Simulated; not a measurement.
**A self-consistent single point of a (100) slab of Ti (cut from a parent of space group no. 194; 8 atoms in the cell) with the unnamed code**

Method: PBE, PAW files (plane waves; the unnamed code).

This input was run:

Unnamed-code input:
```yaml
# Ti
crystal:
  lattice:
    - [2.946366, 0.000000, 0.000000]
    - [0.000000, 9.479950, 0.000000]
    - [0.000000, 0.000000, 14.239600]
  atoms:
    - { symbol: Ti, position: [0.750000, 0.000000, 0.410679] }
    - { symbol: Ti, position: [0.750000, 0.500000, 0.410679] }
    - { symbol: Ti, position: [0.250000, 0.250000, 0.470224] }
    - { symbol: Ti, position: [0.250000, 0.750000, 0.351133] }
    - { symbol: Ti, position: [0.250000, 0.000000, 0.589314] }
    - { symbol: Ti, position: [0.250000, 0.500000, 0.589314] }
    - { symbol: Ti, position: [0.750000, 0.250000, 0.648867] }
    - { symbol: Ti, position: [0.750000, 0.750000, 0.529769] }
kpoints:
  mp_grid:
    grid: [7, 3, 1]
hamiltonian:
  xc: pbe
  pseudopotentials:
    paw: { folder: ./paw }
    kind: paw
scf:
  occupations:
    method: methfessel_paxton
    width: 0.05
output:
  forces: true
  eigenvalues: true
  stress: true
```

Output (repeated stretches shortened):

```
WARN the atoms were moved onto the symmetric positions of the space group found under crystal.symmetry.tolerance 1.0e-5 (fractional …
WARN basis.ecutwfc = 420 eV, the default
WARN dft: RAYON_NUM_THREADS=1 ignored (pool sized by the plan → 1); use --threads N
Pseudopotentials: kind: paw
Pseudopotential: Ti, paw, valence charge 12
Crystal: 8 atoms, lattice volume = 397.732 Å³
Basis set: ecut = 420 eV, 7741 PW (Γ), exchange–correlation on 40×128×192 points (8 copies of the dense FFT grid, shifted against one another)
Bands: 58, of which v1, the nominal top of the filled ones, is band 48 counted from 1 (47 counted from 0)
Symmetry: 8 space group operations
Space group: Pmmn (ITA 59), of the structure as read, at distance tolerance 7.4e-5 Å
k-points: 8 of 21
Initial density: superposition of atomic densities (neutral atoms: chi_scale 0, normalization atom)
Initial wavefunctions: pseudopotential atomic-orbital guess
Eigensolver: davidson
Functional: x = pbe(κ = 0.804, μ = 0.2195149727645171), c = pbe(β = 0.06672455060314922)
SCF iter   1: F=—  HF=-19996.700379 eV  |F-HF|=—  |Δ(HF+E_count)|=         —  Δρ=4.59e-2  dr2=5.01e1  ethr=3.10e-3  ⟨swp⟩=10.1  Hψ=2045  notcnv=0
all-band conjugate gradients solve this SCF's bands
preconditioner: auto → LDOS
SCF iter   2: F=—  HF=-19991.511399 eV  |F-HF|=—  |Δ(HF+E_count)|=    5.19e0  S|Δr|=    0.00e0  Δρ=3.53e-2  dr2=2.16e1  ethr=3.10e-3  ⟨swp⟩=5.6  Hψ=1335  notcnv=0  defer=23
SCF iter   3: F=—  HF=-19989.954962 eV  |F-HF|=—  |Δ(HF+E_count)|=    1.56e0  S|Δr|=    0.00e0  Δρ=8.76e-3  dr2=1.98e0  ethr=3.10e-3  ⟨swp⟩=5.1  Hψ=1144  notcnv=0  defer=17
SCF iter   4: F=—  HF=-19989.746288 eV  |F-HF|=—  |Δ(HF+E_count)|=   2.09e-1  S|Δr|=    0.00e0  Δρ=4.15e-3  dr2=2.42e-1  ethr=2.06e-3  ⟨swp⟩=3.1  Hψ=629  notcnv=0  defer=19
SCF iter   5: F=—  HF=-19989.742482 eV  |F-HF|=—  |Δ(HF+E_count)|=   3.81e-3  S|Δr|=    0.00e0  Δρ=3.94e-3  dr2=2.32e-1  ethr=2.52e-4  ⟨swp⟩=4.4  Hψ=747  notcnv=0  defer=20
SCF iter   6: F=—  HF=-19989.739684 eV  |F-HF|=—  |Δ(HF+E_count)|=   2.80e-3  S|Δr|=    0.00e0  Δρ=2.07e-3  dr2=5.91e-2  ethr=2.42e-4  ⟨swp⟩=1.1  Hψ=459  notcnv=0  defer=18
SCF iter   7: F=—  HF=-19989.737946 eV  |F-HF|=—  |Δ(HF+E_count)|=   1.74e-3  S|Δr|=    0.00e0  Δρ=1.03e-3  dr2=1.66e-2  ethr=6.16e-5  ⟨swp⟩=1.0  Hψ=446  notcnv=0  defer=18
SCF iter   8: F=—  HF=-19989.737650 eV  |F-HF|=—  |Δ(HF+E_count)|=   2.96e-4  S|Δr|=    0.00e0  Δρ=1.63e-4  dr2=2.36e-4  ethr=1.73e-5  ⟨swp⟩=1.9  Hψ=484  notcnv=0  defer=18
SCF iter   9: F=—  HF=-19989.737681 eV  |F-HF|=—  |Δ(HF+E_count)|=   3.14e-5  S|Δr|=    0.00e0  Δρ=7.51e-5  dr2=7.11e-5  ethr=2.46e-7  ⟨swp⟩=3.2  Hψ=659  notcnv=0  defer=18
SCF iter  10: F=—  HF=-19989.738329 eV  |F-HF|=—  |Δ(HF+E_count)|=   6.47e-4  S|Δr|=    0.00e0  Δρ=3.17e-5  dr2=1.46e-5  ethr=7.40e-8  ⟨swp⟩=1.4  Hψ=468  notcnv=0  defer=18
SCF iter  11: F=—  HF=-19989.738329 eV  |F-HF|=—  |Δ(HF+E_count)|=   3.20e-7  S|Δr|=    0.00e0  Δρ=8.02e-6  dr2=5.83e-7  ethr=1.52e-8  ⟨swp⟩=2.0  Hψ=557  notcnv=0  defer=18
SCF iter  12: F=-19989.738329 eV  HF=-19989.738329 eV  |F-HF|=2.96e-8  |Δ(HF+E_count)|=   8.45e-8  S|Δr|=    0.00e0  Δρ=3.03e-6  dr2=5.96e-8  ethr=1.04e-10  ⟨swp⟩=20.5  Hψ=2322  notcnv=0
SCF 1 converged in 12 iterations: F = -19989.738329 eV  dr2 = 5.96e-8
SCF converged after 12 iterations
Stability not checked (fill_not_monotonic)
Free energy (F): -19989.738329 eV
Harris-Foulkes:  -19989.738329 eV  (|F-HF|=2.96e-8)
Internal energy: -19989.737663 eV  (E = F + TS)
E sigma→0 (E₀):  -19989.738163 eV
Entropy (-TS):   -0.000666 eV (-0.083 meV/atom)
Fermi energy:    2.204346 eV
--- Per-component energies (eV) ---
  E_band       = -2334.690990
  E_kinetic    = 2233.727409
  E_local      = -37720.441138  (includes V_loc(G=0)·N_el)
  E_nonlocal   = 486.034306
  E_hartree    = 17602.368222
  E_xc         = -917.639365
  E_vxc        = -1147.763674  (∫ρ·V_xc dr)
  E_paw        = -8337.200645  (= ΣΔE_a)
  E_vpaw       = -1390.987071  (= ΣTr[D̂ρ^β])
  E_aug_tail   = -0.000654  (compensation charges beyond the density's cutoff)
  E_ewald      = 6663.414203
  E_smearing   = -0.000666  (= −TS)
  E_closure    = -0.000000  (closes the sum)
  Σ components = -19989.738329   (vs F -19989.738329, Δ=0.00e0)
--- Forces (eV/Å), atoms counted from 1 ---
  atom   1  Ti    -0.00000000    -0.36927660     0.73983721
  atom   2  Ti     0.00000000     0.36927660     0.73983721
  atom   3  Ti     0.00000000    -0.00000000     0.94779492
  atom   4  Ti    -0.00000000     0.00000000     0.72038134
  atom   5  Ti     0.00000000     0.36927660    -0.73983721
  atom   6  Ti    -0.00000000    -0.36927660    -0.73983721
  atom   7  Ti     0.00000000    -0.00000000    -0.72038134
  atom   8  Ti    -0.00000000     0.00000000    -0.94779492
  max |Σ_I F_I| component: 1.11e-16 eV/Å
--- Stress (GPa, compression-positive) ---
       -2.689117       0.000000       0.000000
        0.000000      -3.517561       0.000000
        0.000000       0.000000      -3.072418
  P = ⅓ Tr σ = -3.0930 GPa (-30.930 kbar)
  The stress holds the Pulay correction. Without it, at fixed plane waves, as pw.x and ABINIT print it: P = -3.1035 GPa
--- Band table (eV; the first three rows and the last of 8) ---
  k-point 0: bands = ["-54.8230", "-54.8122", "-54.7717", "-54.7588", "-54.7370", "-54.7292", "-54.5649", "-54.5589", "-31.3012", "-31.2859", "-31.2495", "-31.2246", "-31.1670", "-31.1316", "-31.0295", "-31.0162", "-31.0001", "-30.9427", "-30.8991", [...]
  k-point 1: bands = ["-54.8203", "-54.8148", "-54.7695", "-54.7633", "-54.7337", "-54.7301", "-54.5634", "-54.5604", "-31.2988", "-31.2911", "-31.2221", "-31.2095", "-31.1755", "-31.1555", "-31.0627", "-31.0584", "-30.9638", "-30.9502", "-30.8698", [...]
  k-point 2: bands = ["-54.8129", "-54.8042", "-54.7635", "-54.7533", "-54.7323", "-54.7253", "-54.5592", "-54.5535", "-31.2870", "-31.2779", "-31.2214", "-31.2026", "-31.1541", "-31.1214", "-31.0451", "-31.0380", "-31.0268", "-30.9644", "-30.9241", [...]
  k-point 7: bands = ["-54.7702", "-54.7701", "-54.7264", "-54.7259", "-54.7178", "-54.7176", "-54.5340", "-54.5331", "-31.2590", "-31.2526", "-31.2076", "-31.2025", "-31.1881", "-31.1750", "-31.1530", "-31.1470", "-31.0760", "-31.0700", "-31.0311", [...]
```

The run converged in 12 iterations.

The starting cell was generated: these elements placed on a structure prototype, without a prior relaxation; here the close-packed layers stack as ABAC along the second lattice vector (double hcp), not as ABAB as in ordinary hcp titanium, which has the same space group. The slab is cut from that crystal, and its faces are unrelaxed. Its lattice was rescaled in the plane by a random factor within 2.5 % of one. Spin polarisation is off.
